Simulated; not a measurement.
Consider InP in the zinc blende structure (space group F-43m, No. 216).

```yaml
crystal:
  lattice:
    - [0.00000, 2.95351, 2.95351]
    - [2.95351, 0.00000, 2.95351]
    - [2.95351, 2.95351, 0.00000]
  atoms:
    - { symbol: P, position: [0.75000, 0.75000, 0.75000] }
    - { symbol: In, position: [0.00000, 0.00000, 0.00000] }
```

Cartesian axes are those of the cell as printed.

Computed with r2SCAN, scalar-relativistic without spin-orbit coupling.

Free-standing slabs (2 atom(s) a layer) normal to [110] with 15 Å of vacuum; in-plane cell held at bulk. Atoms relaxed within the symmetry of the cut slab: with an odd number of layers, a mirror plane keeps the middle layer flat.

One change was made to it. Results:

The valence-band top at Γ (three highest levels, from the VBM) changes from 0.00, 0.00, 0.00 eV to 0.00, -0.53, -0.72 eV; the band gap falls by 0.10 eV, from 1.03 eV to 0.93 eV; the shortest interatomic distance falls by 0.042 Å (2.558 Å → 2.516 Å); the excess energy per area of both faces (slab less bulk energy over the cell's area: twice a surface energy) is 1.53 J/m².

### Question
What was done to the base?
A. 7 layers
B. 3 layers
C. 6 layers
D. 4 layers
E. 5 layers

### Answer
B, 3 layers. For comparison, the band gap in the other runs: 6 layers gives 1.44 eV; 5 layers gives 1.39 eV; 7 layers gives 1.37 eV; 4 layers gives 1.62 eV.

Slab and bulk use different k-meshes, which limits the precision of the excess energy. The 3-layer gap belongs to the slab with its middle layer held flat by symmetry; buckling of that layer was not tried, and no phonon test of stability was made.
